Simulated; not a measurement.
# PbTe: band gap against strain

PbTe (rock salt, Fm-3m, 33.419 Å³/atom at rest) under an equal strain ε in the (111) plane with the normal axis free, as in a coherent film. PBEsol in a plane-wave DFT program (PAW, default set), 420 eV, 9×9×9 Γ-centred mesh, Fermi-Dirac smearing 0.05 eV; ions are relaxed within the symmetry of each cell. Gaps are the smallest over the k-mesh and a band path, without spin-orbit coupling; in all rows the valence edge lies at about 0.8 Å⁻¹ from Γ and the conduction edge at about 0.9 Å⁻¹ from Γ.

Here s stands for strain and Eg for gap.

| strain (%) | gap (eV) |
|---|---|
| -2.50 | ? |
| -1.25 | 0.43 |
| -0.83 | 0.51 |
| -0.42 | 0.58 |
| 0.00 | 0.65 |

Taking a straight line for Eg over the 4 complete rows: Means: s -0.62500, Eg 0.542. About the means, the sum of products is 0.15185 and the sum of squares of s is 0.86530; the slope is their ratio. Least squares gives Eg = 0.652 + 0.1755·s. Residuals (row less fit): -0.003, 0.004, 0.002, -0.002; standard error 0.004 (degrees of freedom: 2). Over these rows the gap moves by 18 ± 0.4 eV per unit strain.

Problem. What does the fit predict for Eg at s = -2.50, and how far is the calculated value from it?

Solution. Eg = 0.652 + 0.1755 × (-2.50) = 0.213 eV. The calculation gives 0.18 eV, 0.033 eV below the prediction (7.0 % of the range of Eg in the table). The row lies outside the fitted rows, so this is an extrapolation. The fitted rows scatter only by rounding.

One order more, fitted to all 7 runs of the series, follows each within 0.01, so the miss is the next term of a smooth law. Spin-orbit coupling is left out, which can shift this property for TePb. Rows are the converged runs of the series near zero and its far end; series whose fitted rows scatter by over a few per cent of the range, as at a crossing or softening among them, aren't shown in this form. Most that stay on the fit to the last digits aren't either.
